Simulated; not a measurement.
CdSe under load (space group P6_3mc), PBE with spin-orbit coupling, rigid bands. Condition of this run: biaxial stress in the c plane of -0.7 GPa (compression positive) (the target of the relaxation). Band gap 0.54 eV, N_c = 4.55e17 cm⁻³ and N_v = 2.77e19 cm⁻³ at 300 K, conductivity masses along z (a = (4.34, 0.00, 0.00) Å; b = (-2.17, 3.76, 0.00) Å; c = (0.00, 0.00, 6.97) Å) of 0.0704 mₑ (electrons) and 0.843 mₑ (holes). Take k_BT = 0.02585 eV.

Task: Find the intrinsic carrier density and the intrinsic Fermi level.

Result: n_i = √(N_c N_v) exp(−E_g/2k_BT) = 3.55e18 × exp(−10.44) = 1.0e14 cm⁻³. The level lies (k_BT/2) ln(N_v/N_c) = 53 meV from mid-gap (positive towards the conduction band). Each 0.1 eV added to the gap lowers n_i by a factor of 6.9.

Task: What thermal injection velocity √(2k_BT/πm) limits a ballistic channel along the direction named?

Result: 2.03e7 cm/s for electrons and 5.86e6 cm/s for holes, a ratio of √(m_h/m_e) = 3.46, for dilute carriers.

Rigid bands with the computed gap; masses take one relaxation time for all states. Geometry: cell and atoms relaxed with PBEsol.
